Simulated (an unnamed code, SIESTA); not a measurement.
A SIESTA input for a self-consistent single point of IrRh₃ (Pm-3m, 4 atoms in the cell) (DFT, LDA PW92, numerical atomic orbitals TZP, PseudoDojo LDA standard norm-conserving potentials (rewritten from UPF to PSML)):

```
# files in the folder: Ir.psml Rh.psml (PseudoDojo LDA standard)
SystemName  IrRh3
SystemLabel irrh3

NumberOfAtoms                4
NumberOfSpecies              2
%block ChemicalSpeciesLabel
  1 77 Ir
  2 45 Rh
%endblock ChemicalSpeciesLabel
LatticeConstant              1.0 Ang
%block LatticeVectors
     3.817060000    0.000000000    0.000000000
     0.000000000    3.817060000    0.000000000
     0.000000000    0.000000000    3.817060000
%endblock LatticeVectors
AtomicCoordinatesFormat      Ang
%block AtomicCoordinatesAndAtomicSpecies
     0.000000000    0.000000000    0.000000000  1
     0.000000000    1.908530000    1.908530000  2
     1.908530000    0.000000000    1.908530000  2
     1.908530000    1.908530000    0.000000000  2
%endblock AtomicCoordinatesAndAtomicSpecies

XC.functional                LDA
XC.authors                   PW92
PAO.BasisSize                TZP
PAO.EnergyShift              0.005 Ry
MeshCutoff                   300 Ry
%block kgrid.MonkhorstPack
    6   0   0  0.0
    0   6   0  0.0
    0   0   6  0.0
%endblock kgrid.MonkhorstPack
OccupationFunction           FD
ElectronicTemperature        0.1 eV

MaxSCFIterations             150
SCF.Mixer.Method             Pulay
SCF.Mixer.Weight             0.1
SCF.Mixer.History            8
SCF.DM.Tolerance             1.0E-05
Diag.ParallelOverK           true
WriteForces                  true
Charge.Mulliken              end
```

**Question.** Give the unnamed-code input for the same structure, mesh, smearing and functional.

**Answer.** This is the input that was run; spellings and numerical settings could be chosen otherwise.

Unnamed-code input:
```yaml
# IrRh3
crystal:
  lattice:
    - [3.817060, 0.000000, 0.000000]
    - [0.000000, 3.817060, 0.000000]
    - [0.000000, 0.000000, 3.817060]
  atoms:
    - { symbol: Ir, position: [0.000000, 0.000000, 0.000000] }
    - { symbol: Rh, position: [0.000000, 0.500000, 0.500000] }
    - { symbol: Rh, position: [0.500000, 0.000000, 0.500000] }
    - { symbol: Rh, position: [0.500000, 0.500000, 0.000000] }
basis:
  ecutwfc: 420.0
kpoints:
  mp_grid: { grid: [6, 6, 6] }
hamiltonian:
  xc: lda
  pseudopotentials: { paw: { folder: ./paw }, kind: paw }
scf:
  occupations: { method: fermi_dirac, width: 0.1 }
output:
  forces: true
  eigenvalues: true
  stress: true
```

Basis, cutoffs, solver keys and any potentials are the target program's own. This input uses DFT, LDA (PW92), plane waves, PAW files made with PBE. LDA parametrisations can differ slightly between programs. Both were run: pressure -11.18 GPa in SIESTA and -11.97 in the unnamed code. The unnamed code's pressure is the one without its finite-basis correction.

On SIESTA: the starting cell comes from a database of computed structures (which also holds hypothetical and non-ambient phases and stackings), without a prior relaxation at this level. Spin polarisation is off. Values carry the incompleteness of an atom-centred basis. With a pressure of about -11 GPa the cell is away from its equilibrium volume at this level.

On the unnamed code: the starting cell comes from a database of computed structures (which also holds hypothetical and non-ambient phases and stackings), without a prior relaxation at this level. Spin polarisation is off. With a pressure of about -12 GPa the cell is away from its equilibrium volume at this level.
